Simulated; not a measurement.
The starting structures come from a database of crystals and need not be the phases stable at ambient conditions.

 Where the default PAW files enter, the runs use the earlier of the program's two default sets.

Evanescent states of Cs₂PtBr₆ (Fm-3m, not sure to be the ambient phase, 9 atoms a cell, 35.1 Å³ an atom) along the normal of (001)

Level of theory: r2SCAN (plane waves, PAW).

The gap is the functional's own. No spin-orbit coupling. Mid-gap values are interpolated on the energy grid.

Energies count from the valence-band top; κ is the least over a 4×4 mesh across the current.

```csv
E (eV),κ (1/Å),where
0.04,0.106,Γ
0.14,0.178,Γ
0.23,0.225,Γ
0.32,0.261,Γ
0.41,[?],Γ
0.49,[?],Γ
0.58,[?],off Γ
0.68,[?],off Γ
0.77,[?],off Γ
0.85,[?],off Γ
0.94,[?],off Γ
1.03,[?],off Γ
1.12,[?],off Γ
1.22,[?],off Γ
1.30,0.199,Γ
1.40,0.168,Γ
1.49,0.128,Γ
1.57,0.060,Γ
```

Problem. Fill in the missing entries.

Solution. 
- 0.41, κ (1/Å): 0.278
- 0.49, κ (1/Å): 0.289
- 0.58, κ (1/Å): 0.295
- 0.68, κ (1/Å): 0.290
- 0.77, κ (1/Å): 0.283
- 0.85, κ (1/Å): 0.275
- 0.94, κ (1/Å): 0.265
- 1.03, κ (1/Å): 0.253
- 1.12, κ (1/Å): 0.238
- 1.22, κ (1/Å): 0.221
